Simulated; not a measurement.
A structure of GaS on GaS on GaS on GaS (facing atoms over hollows or bridges) off equilibrium:

```yaml
crystal:
  lattice:
    - [3.59134, 0.00000, 0.00000]
    - [-1.79567, 3.11019, 0.00000]
    - [0.00000, 0.00000, 45.86000]
  atoms:
    - { symbol: S, position: [0.66667, 0.33333, 0.19625] }
    - { symbol: Ga, position: [0.33333, 0.66667, 0.22002] }
    - { symbol: Ga, position: [0.33333, 0.66667, 0.27366] }
    - { symbol: S, position: [0.66667, 0.33333, 0.29743] }
    - { symbol: S, position: [0.00000, 0.00000, 0.36502] }
    - { symbol: Ga, position: [0.33333, 0.66667, 0.38879] }
    - { symbol: Ga, position: [0.33333, 0.66667, 0.44243] }
    - { symbol: S, position: [0.00000, 0.00000, 0.46620] }
    - { symbol: S, position: [0.66667, 0.33333, 0.53380] }
    - { symbol: Ga, position: [0.33333, 0.66667, 0.55757] }
    - { symbol: Ga, position: [0.33333, 0.66667, 0.61121] }
    - { symbol: S, position: [0.66667, 0.33333, 0.63498] }
    - { symbol: S, position: [0.00000, 0.00000, 0.70257] }
    - { symbol: Ga, position: [0.33333, 0.66667, 0.72634] }
    - { symbol: Ga, position: [0.33333, 0.66667, 0.77998] }
    - { symbol: S, position: [0.00000, 0.00000, 0.80375] }
```

Calculation: PBE+D3(BJ) (plane waves to 420 eV, PAW). No spin–orbit coupling. Its k-point mesh 9×9×1, Fermi–Dirac width 0.01 eV. A dipole correction is on.

Problem. What forces act on the atoms (eV/Å, in the order given)?

Solution. 
| atom | Fx | Fy | Fz |
|---|---|---|---|
| S1 | 0.000 | 0.000 | -0.017 |
| Ga2 | 0.000 | 0.000 | 0.089 |
| Ga3 | 0.000 | 0.000 | -0.047 |
| S4 | 0.000 | 0.000 | -0.008 |
| S5 | 0.000 | 0.000 | 0.012 |
| Ga6 | 0.000 | 0.000 | 0.052 |
| Ga7 | 0.000 | 0.000 | -0.051 |
| S8 | 0.000 | 0.000 | -0.012 |
| S9 | 0.000 | 0.000 | 0.012 |
| Ga10 | 0.000 | 0.000 | 0.051 |
| Ga11 | 0.000 | 0.000 | -0.052 |
| S12 | 0.000 | 0.000 | -0.012 |
| S13 | 0.000 | 0.000 | 0.008 |
| Ga14 | 0.000 | 0.000 | 0.048 |
| Ga15 | 0.000 | 0.000 | -0.089 |
| S16 | 0.000 | 0.000 | 0.017 |
